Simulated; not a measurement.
**Si (space group P4_32_12, No. 96; the ST12 structure, a dense metastable form known from germanium and also reported for silicon)**

```yaml
crystal:
  lattice:
    - [5.63607, 0.00000, 0.00000]
    - [0.00000, 5.63607, 0.00000]
    - [0.00000, 0.00000, 6.72037]
  atoms:
    - { symbol: Si, position: [0.08253, 0.08253, 0.50000] }
    - { symbol: Si, position: [0.41747, 0.58253, 0.25000] }
    - { symbol: Si, position: [0.91747, 0.91747, 0.00000] }
    - { symbol: Si, position: [0.58253, 0.41747, 0.75000] }
    - { symbol: Si, position: [0.16658, 0.37008, 0.74792] }
    - { symbol: Si, position: [0.12992, 0.66658, 0.49792] }
    - { symbol: Si, position: [0.83342, 0.62992, 0.24792] }
    - { symbol: Si, position: [0.87008, 0.33342, 0.99792] }
    - { symbol: Si, position: [0.66658, 0.12992, 0.50208] }
    - { symbol: Si, position: [0.62992, 0.83342, 0.75208] }
    - { symbol: Si, position: [0.33342, 0.87008, 0.00208] }
    - { symbol: Si, position: [0.37008, 0.16658, 0.25208] }
```

Level of theory: PBEsol, without spin-orbit coupling. Γ-centred 5×5×4 mesh, Fermi–Dirac width 0.05 eV.

| Item | Value |
|---|---|
| Volume per atom | 17.79 Å³ |
| Density | 2.62 g/cm³ |
| Band gap | 1.03 eV (uncertain: the edges found on the path are not clean extrema) |
| Total energy | -621.368 eV/atom (σ→0; compares only within this code and set-up) |

Whether these cells are dynamically stable was not tested.
